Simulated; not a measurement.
Hexagonal diamond (lonsdaleite, C) under load (space group P6_3/mmc), r2SCAN, rigid bands. Condition of this run: hydrostatic pressure of -22 GPa (compression positive) (the target of the relaxation). Band gap 3.77 eV, N_c = 1.23e19 cm⁻³ and N_v = 1.82e19 cm⁻³ at 300 K, conductivity masses along z (a = (2.54, 0.00, 0.00) Å; b = (-1.27, 2.20, 0.00) Å; c = (0.00, 0.00, 4.24) Å) of 0.274 mₑ (electrons) and 0.674 mₑ (holes). Take k_BT = 0.02585 eV.

Problem. A film of it is 8 nm thick, with its normal along the direction named. Estimate the confinement energies in an infinite well.

Solution. ħ²π²/(2m t²) = 0.376 eV·nm²/(m/mₑ × t²) gives 21.4 meV for electrons and 8.72 meV for holes, so the gap would widen to about 3.80 eV. Finite barriers and nonparabolic bands lower this, and with several valleys or bands the heaviest mass along the normal sets the lowest level, not this average.

Problem. What built-in voltage has an abrupt junction with N_A = 1e16 and N_D = 1e18 cm⁻³, all dopants ionised?

Solution. V_bi = E_g/e − (k_BT/e) ln(N_c N_v/(N_A N_D)) = 3.77 − 0.02585 × 10.02 = 3.51 V, for the computed gap.

Problem. Find the intrinsic carrier density and the intrinsic Fermi level.

Solution. n_i = √(N_c N_v) exp(−E_g/2k_BT) = 1.50e19 × exp(−72.92) = 3.2e-13 cm⁻³. The level lies (k_BT/2) ln(N_v/N_c) = 5 meV from mid-gap (positive towards the conduction band). Each 0.1 eV added to the gap lowers n_i by a factor of 6.9.

Rigid bands with the computed gap; masses take one relaxation time for all states. Spin-orbit coupling is left out. Geometry: cell and atoms relaxed with PBEsol.
